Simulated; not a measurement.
Step 4 of a relaxation of a melt-quenched model of amorphous Si30N44Hf3. It is a model cell: composition and starting density were chosen by hand, and all elements were melted together.

```
Hf3N44Si30
1.0
    9.68615    -0.03420    -0.03666
   -0.03420     9.63369    -0.03235
   -0.03666    -0.03235     9.84582
Si N Hf
30 44 3
Direct
  0.37297   0.84480   0.00235
  0.87079   0.93955   0.67233
  0.68367   0.91265   0.89769
  0.68053   0.75051   0.62002
  0.07911   0.09717   0.79392
  0.84900   0.06213   0.02649
  0.39257   0.79129   0.51436
  0.25438   0.50388   0.82362
  0.71568   0.33726   0.53780
  0.41696   0.65265   0.24486
  0.29471   0.12821   0.05049
  0.72819   0.59094   0.34800
  0.24290   0.39974   0.11611
  0.12033   0.67765   0.02244
  0.48262   0.53396   0.67011
  0.23142   0.87748   0.23830
  0.90557   0.76642   0.42030
  0.26863   0.43783   0.41880
  0.79607   0.23618   0.29445
  0.61772   0.24459   0.00954
  0.14755   0.61135   0.56128
  0.05676   0.15225   0.25851
  0.60325   0.05442   0.58637
  0.36879   0.20201   0.81818
  0.83317   0.71768   0.07880
  0.17419   0.80062   0.75593
  0.40490   0.28091   0.59249
  0.01019   0.29783   0.54597
  0.80314   0.22073   0.79282
  0.53111   0.66269   0.93612
  0.14055   0.74509   0.17490
  0.30669   0.34744   0.72993
  0.89729   0.13603   0.17602
  0.35998   0.79542   0.34113
  0.22482   0.78948   0.91876
  0.43006   0.69508   0.08085
  0.31368   0.48730   0.25402
  0.56011   0.57332   0.30628
  0.77786   0.66971   0.49874
  0.64658   0.26723   0.17995
  0.65771   0.18112   0.45355
  0.19009   0.23310   0.15318
  0.08535   0.16257   0.63107
  0.83735   0.70100   0.25686
  0.89059   0.92891   0.49841
  0.74484   0.07092   0.69802
  0.93936   0.14883   0.88758
  0.14340   0.01022   0.31780
  0.27483   0.86237   0.62325
  0.95316   0.63186   0.97932
  0.23337   0.10826   0.88258
  0.33230   0.97288   0.11748
  0.42973   0.24170   0.98625
  0.54861   0.39283   0.57917
  0.41967   0.56236   0.83234
  0.13641   0.61711   0.73337
  0.68097   0.08597   0.96382
  0.63006   0.61404   0.71354
  0.46209   0.13634   0.67615
  0.55852   0.87253   0.55697
  0.75426   0.40876   0.38050
  0.34888   0.59524   0.53955
  0.77581   0.81691   0.75756
  0.07154   0.73752   0.47330
  0.34644   0.28278   0.43106
  0.69264   0.62605   0.99811
  0.52028   0.84523   0.89710
  0.81765   0.88665   0.02143
  0.70918   0.34250   0.88500
  0.85700   0.33882   0.65059
  0.04016   0.92443   0.74366
  0.19027   0.49682   0.98671
  0.11630   0.44434   0.50337
  0.96659   0.23855   0.38515
  0.80278   0.54813   0.84297
  0.53292   0.35749   0.32733
  0.11055   0.96671   0.51471
```

These are PBE, scalar-relativistic without spin-orbit coupling (plane waves to 420 eV, PAW) values and carry that method's errors. Sampling: the zone centre alone; Fermi-Dirac width 0.02 eV; no spin polarisation.

### Question
List the forces that the calculation returns.

### Answer

| atom | Fx | Fy | Fz |
|---|---|---|---|
| Si1 | 0.10 | -0.16 | -0.24 |
| Si2 | 0.20 | -0.06 | -0.18 |
| Si3 | 0.19 | -0.06 | -0.01 |
| Si4 | 0.07 | 0.04 | 0.27 |
| Si5 | 0.26 | -0.18 | -0.12 |
| Si6 | 0.05 | -0.01 | -0.21 |
| Si7 | -0.02 | 0.34 | -0.03 |
| Si8 | -0.12 | -0.12 | -0.34 |
| Si9 | -0.07 | -0.15 | 0.15 |
| Si10 | -0.04 | 0.05 | -0.13 |
| Si11 | -0.12 | 0.14 | -0.30 |
| Si12 | 0.21 | -0.20 | 0.13 |
| Si13 | -0.23 | 0.03 | 0.15 |
| Si14 | -0.08 | -0.03 | -0.13 |
| Si15 | -0.10 | -0.10 | 0.04 |
| Si16 | 0.04 | -0.04 | 0.13 |
| Si17 | -0.10 | -0.01 | -0.24 |
| Si18 | 0.01 | 0.13 | 0.18 |
| Si19 | -0.10 | -0.11 | 0.25 |
| Si20 | -0.29 | 0.15 | -0.26 |
| Si21 | -0.05 | -0.02 | 0.02 |
| Si22 | -0.02 | 0.05 | 0.22 |
| Si23 | -0.03 | 0.08 | 0.02 |
| Si24 | -0.03 | 0.00 | -0.08 |
| Si25 | -0.01 | 0.01 | 0.04 |
| Si26 | -0.11 | 0.11 | -0.03 |
| Si27 | 0.22 | -0.06 | 0.07 |
| Si28 | 0.04 | -0.06 | 0.06 |
| Si29 | -0.20 | -0.15 | -0.21 |
| Si30 | -0.01 | 0.05 | 0.11 |
| N31 | -0.08 | 0.14 | 0.04 |
| N32 | -0.03 | 0.08 | 0.10 |
| N33 | -0.03 | 0.01 | -0.06 |
| N34 | 0.00 | -0.01 | 0.13 |
| N35 | -0.07 | -0.05 | -0.02 |
| N36 | -0.03 | -0.01 | 0.04 |
| N37 | -0.23 | -0.02 | -0.23 |
| N38 | -0.08 | 0.10 | 0.07 |
| N39 | -0.06 | 0.00 | 0.09 |
| N40 | 0.39 | -0.07 | -0.17 |
| N41 | 0.18 | -0.20 | 0.12 |
| N42 | -0.08 | 0.45 | -0.21 |
| N43 | -0.01 | 0.08 | 0.03 |
| N44 | 0.07 | -0.02 | 0.00 |
| N45 | -0.08 | -0.06 | -0.01 |
| N46 | 0.21 | 0.50 | 0.01 |
| N47 | -0.04 | -0.04 | 0.22 |
| N48 | 0.01 | -0.05 | -0.65 |
| N49 | 0.06 | -0.16 | -0.04 |
| N50 | 0.21 | 0.13 | 0.01 |
| N51 | -0.12 | -0.01 | 0.04 |
| N52 | 0.20 | 0.00 | 0.00 |
| N53 | 0.41 | -0.18 | 0.08 |
| N54 | 0.13 | 0.08 | 0.09 |
| N55 | 0.13 | 0.02 | 0.05 |
| N56 | 0.11 | -0.18 | 0.19 |
| N57 | 0.13 | -0.27 | -0.09 |
| N58 | -0.03 | 0.06 | -0.01 |
| N59 | -0.06 | 0.09 | -0.03 |
| N60 | 0.01 | -0.18 | 0.00 |
| N61 | 0.00 | 0.21 | -0.17 |
| N62 | 0.12 | -0.09 | -0.09 |
| N63 | -0.08 | 0.17 | 0.12 |
| N64 | 0.06 | -0.07 | -0.01 |
| N65 | -0.12 | -0.03 | 0.09 |
| N66 | -0.02 | 0.01 | 0.03 |
| N67 | -0.29 | 0.00 | 0.09 |
| N68 | -0.03 | -0.16 | 0.12 |
| N69 | 0.03 | 0.14 | 0.10 |
| N70 | 0.14 | 0.05 | 0.00 |
| N71 | -0.14 | 0.10 | -0.04 |
| N72 | 0.19 | -0.25 | 0.23 |
| N73 | -0.11 | 0.04 | -0.10 |
| N74 | 0.01 | 0.02 | -0.14 |
| Hf75 | -0.24 | -0.07 | -0.29 |
| Hf76 | -0.22 | 0.08 | 0.01 |
| Hf77 | -0.18 | -0.06 | 0.94 |
(forces in eV/Å)
